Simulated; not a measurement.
CH3 on the 1x1 (111) surface of fcc Pd, one in a 2x2 cell: adsorption energies (eV for each) against CH4(g) − ½ H2(g) (plane waves, PAW). Structures relaxed with PBE; the RPBE energies are single points on them, with slab and gas at the same level. No dispersion, zero-point or thermal terms. Rows are starts at which the adsorbate stayed.

Model: slab of 16 Pd atoms, 6.8 Å thick at the start under the adsorbate (thin: gaps and levels are the slab's own), 6x6x1 mesh, Fermi-Dirac 0.1 eV, dipole correction, 8 atoms held, the rest relaxed; each run with such symmetry as its start has; starting moments only for the top site (none was left under PBE), the hollow sites run without, no spin-orbit, no U, no dispersion correction.

| site | PBE | RPBE |
|---|---|---|
| top Pd | 0.72 | 0.89 |
| hollow Pd-Pd-Pd over Pd at depth 2.3 Å | 0.99 | 1.30 |
| hollow Pd-Pd-Pd over Pd at depth 4.5 Å | 0.90 | 1.22 |

RPBE moves the energies by 0.27 eV on average against PBE and puts 'top Pd' lowest, as PBE does.

The program is a quantum-chemistry and plane-wave code.
